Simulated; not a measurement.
Defect calculation: H_P in zinc-blende AlP

Calculation: PBE, PAW (plane waves to 420 eV). The supercell holds 64 host sites (2×2×2 repeats of the unit cell), with a 2×2×2 shifted k-point sampling for the final energies. Site at the start: the P site. Charged cells carry a point-charge image correction with potential alignment at far atoms. Dielectric constants: PBE linear response of the host. Host gap at this level: 1.63 eV. A cell of this size leaves errors of a few tenths of an eV. Levels are measured in PBE's own, too narrow, gap. Spin–orbit coupling is left out. Each state is the lowest found from its start.

Formation energies E_f are given with the Fermi level at the valence-band maximum. Chemical conditions: Al-rich (Δμ(P) = -1.26 eV, Δμ(H) = -0.003 eV, bounded by AlH3 (R-3c); only phases computed here count, gases as isolated molecules at 0 K). Reference phases: H: H2 molecule in a box, P: black phosphorus.

In at least one state atoms left their starting sites on relaxation (a large move, or an atom on the emptied site), so the name describes the start.

```tsv
charge	moment (μB)	largest move off a lattice site (Å)	image correction with alignment (eV)	E_f, Al-rich (eV)
+2	not spin-polarised	0.60	0.32	0.90
+1	1.0	0.80	0.01	1.91
0	not spin-polarised	1.36	0.00	2.44
−1*	quenched	1.27	–	–
```

* At this level the carrier isn't localised at the defect: at charge −1 electrons occupy the conduction band. Such a state is shallow or no state of the defect, and this cell gives it no level.

Starting moments that weren't kept: charge −1 began with 1 μB and ended with 0.0.

Transition levels above the valence-band maximum: ε(+2/+1) = 1.01 eV; ε(+1/0) = 0.53 eV. On the lower envelope of the bound states, inside the gap: (+2/0) at 0.77 eV; the others aren't thermodynamic.

Flagged in the runs: a strain field that reaches the edge of the cell.
